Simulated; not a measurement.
Base system: IrO₂ in the rutile structure (space group P4_2/mnm, No. 136; a = 4.529 Å, c = 3.180 Å).

Now apply this change: a negative pressure, −2 GPa.

Levels (PAW): PBE (420 eV, spin-orbit coupling left out); r2SCAN (500 eV, without spin-orbit coupling).

The geometry is relaxed with PBE.

| Quantity | Value |
|---|---|
| PBE pressure | -2.0 GPa |

### Question
Predict the pressure from r2SCAN.

### Answer
The pressure decreases by 6.8 GPa, from -2.0 GPa to -8.8 GPa.

Single points use the geometry relaxed with PBE. Their cutoffs differ, which shifts pressures a little. Load acts through the strain it causes; cell and atoms are relaxed under it. Whether these cells are dynamically stable was not tested. No Hubbard U is applied, and correlation can decide whether such a compound is a metal. All final runs are without spin polarisation.
